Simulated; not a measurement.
## A computed series for AlAs: element substitutions

Consider AlAs in the zinc blende structure (space group F-43m, No. 216).

```yaml
crystal:
  lattice:
    - [0.00000, 2.86406, 2.86406]
    - [2.86406, 0.00000, 2.86406]
    - [2.86406, 2.86406, 0.00000]
  atoms:
    - { symbol: As, position: [0.75000, 0.75000, 0.75000] }
    - { symbol: Al, position: [0.00000, 0.00000, 0.00000] }
```

Each row replaces one element on all its sites; cell and atoms are relaxed.

Computed with PBE (PAW, without spin-orbit coupling), earlier PAW set.

Candidates:
(a) As → N
(b) Al → P
(c) Al → Co

Base values:

```
Property               Value
-------------------  -------
Lattice parameter a  5.728 Å
```

Task: Order them by lattice parameter a, lowest first.

Result: (a) As → N (4.403 Å), (c) Al → Co (5.235 Å), (b) Al → P (5.857 Å)

No phonon test of stability was made. As relaxed here, AsP and CoAs are hypothetical phases, not in the database extracts checked. Starting moments died away, wholly or in part, for Al → Co; another magnetic solution may exist. The final runs are not spin-polarised. This is not the structure that AlN has at room temperature and ambient pressure.
